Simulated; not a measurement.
The parent structure is C (space group Pm-3n, No. 223; a = 3.8768 Å; a hypothetical phase, not in the database extracts checked). Axes: x, y, z lie along the cube axes.

(Cell as relaxed with PBE.)

Levels (PAW): PBE (420 eV, no spin-orbit coupling); PBEsol (420 eV, scalar-relativistic without spin-orbit coupling).

Each level relaxes its own structure.

| base | PBE | PBEsol |
|---|---|---|
| volume per atom | 7.28 Å³ | 6.96 Å³ |
| lattice parameter a | 3.877 Å | 3.818 Å |
| band gap | zero | zero |

Now apply this change: the cell is compressed by 0.88 % along y with no lateral relaxation, atoms relaxed at fixed cell.

| quantity | PBE | PBEsol |
|---|---|---|
| energy relative to the base (free energy F) | +0.2 meV/atom | (withheld) |
| shortest interatomic distance | 1.921 Å | (withheld) |
| pressure (mean of the normal stresses, compression positive) | 1.3 GPa | (withheld) |
| band gap | zero | (withheld) |

Predict the PBEsol column.


- energy relative to the base (free energy F), PBEsol: +0.2 meV/atom
- shortest interatomic distance, PBEsol: 1.892 Å
- pressure (mean of the normal stresses, compression positive), PBEsol: 1.6 GPa
- band gap, PBEsol: zero

PBE's shortest interatomic distance lies 0.029 Å above PBEsol's (1.5 %); PBE's pressure lies 0.23 GPa below PBEsol's; the two agree on the energy relative to the base and band gap. Neither level is exact; PBEsol is the comparison here, not a measurement.

Without a gap, meshes like the base's 12×12×12 leave anisotropic stresses uncertain by several tenths of a GPa, and small strain energies with them. The cells carry an imposed strain or load. Stability against distortions was not tested.
